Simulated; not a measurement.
Structures of equal composition on the (111) surface of diamond (C plane on top): (√3x√3)R30° In adatom at H3; (√3x√3)R30° In adatom at T4. The slabs share one bottom face, and each structure is named by its start. These are constructed structures in small cells; real faces may alloy, dewet or reconstruct in larger ones, and not all known structures of the face are among them. Slabs of about 10 Å, Fermi-Dirac smearing of 0.025 eV. Bottom of the slabs: H caps. Relaxed from the named starts with such symmetry as they have, on meshes of like density; energies extrapolated to zero smearing; spin only where a row says so; no spin-orbit coupling, no U. Brackets mark spin-polarised runs, whose order is one that fits the cell. Where a second, spin-polarised start was run, the lower counts.

Level of theory: HSE06, at the PBE geometry (plane waves to 420 eV, PAW).

Problem. Put the candidates in order of energy per 1x1 cell, lowest first, for HSE06, at the PBE geometry.

Solution. (√3x√3)R30° In adatom at T4 (0.000 eV), (√3x√3)R30° In adatom at H3 (0.030 eV)
